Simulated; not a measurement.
Take MgS in the rock salt structure (space group Fm-3m, No. 225; a = 5.2297 Å) as the base.

The other end (x = 1) is MgSe in the rock salt structure (space group Fm-3m, No. 225): 20.89 Å³/atom, gap 1.77 eV.

Computed with plane-wave PAW DFT at the PBE level (unnamed code 420 eV), scalar-relativistic without spin-orbit coupling.

Base values:

```
Property           Result
---------------  --------
Volume per atom  17.88 Å³
```

Perturbation: a fraction x = 0.75 of the S sites is given to Se, ordered in a cell of 8 atoms (starting symmetry Cmmm) and fully relaxed.

Starting cell:

```
CELL_PARAMETERS angstrom
      0.00000    -2.72060    -2.72060
     -5.44120     2.72060    -2.72060
      5.44120     2.72060    -2.72060
ATOMIC_POSITIONS crystal
  Se 0.00000 0.00000 0.00000
  Se 0.50000 0.00000 0.50000
  Se 0.50000 0.50000 0.00000
  S  0.00000 0.50000 0.50000
  Mg 0.00000 0.75000 0.25000
  Mg 0.50000 0.75000 0.75000
  Mg 0.50000 0.25000 0.25000
  Mg 0.00000 0.25000 0.75000
```

What happens to the mixing energy and volume per atom?

The mixing energy is +12 meV/atom; the volume per atom increases by 2.25 Å³ (17.88 Å³ → 20.13 Å³).

These are small ordered cells, not random alloys; other orderings at the same x differ. No phonon test of stability was made.
